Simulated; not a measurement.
**Pressure series in FeSi**

The parent structure is FeSi (space group P2_13, No. 198; a = 4.4313 Å; ferromagnetic).

Cell and atoms are relaxed at each pressure.

Calculations: r2SCAN (PAW; 500 eV plane waves; without spin-orbit coupling).

```json
[
 {"change": "base", "magnetic state": "ferromagnetic", "lattice parameter a": "4.431 Å"},
 {"change": "pressure 1.8 GPa", "magnetic state": "ferromagnetic", "lattice parameter a": "4.420 Å"},
 {"change": "pressure 4.2 GPa", "magnetic state": "ferromagnetic", "lattice parameter a": "4.405 Å"},
 {"change": "pressure 9 GPa", "magnetic state": "ferromagnetic", "lattice parameter a": "4.378 Å"},
 {"change": "pressure 18 GPa", "magnetic state": "ferromagnetic", "lattice parameter a": "___"},
 {"change": "pressure 30 GPa", "magnetic state": "ferromagnetic", "lattice parameter a": "___"},
 {"change": "pressure 45 GPa", "magnetic state": "___", "lattice parameter a": "4.209 Å"}
]
```

Problem. Fill in the withheld entries from the trend.

Solution. 
- pressure 18 GPa, lattice parameter a: 4.332 Å
- pressure 30 GPa, lattice parameter a: 4.279 Å
- pressure 45 GPa, magnetic state: non-magnetic

Real FeSi is a narrow-gap semiconductor without magnetic order at ambient pressure; the ferromagnetic metal is the state that these r2SCAN runs hold, and the loss of moment under pressure belongs to it. Other magnetic states were not ruled out. Load acts through the strain it causes; cell and atoms are relaxed under it. No phonon test of stability was made. No other phases were tried under pressure. Starting moments died away, wholly or in part, for pressure 45 GPa; another magnetic solution may exist.
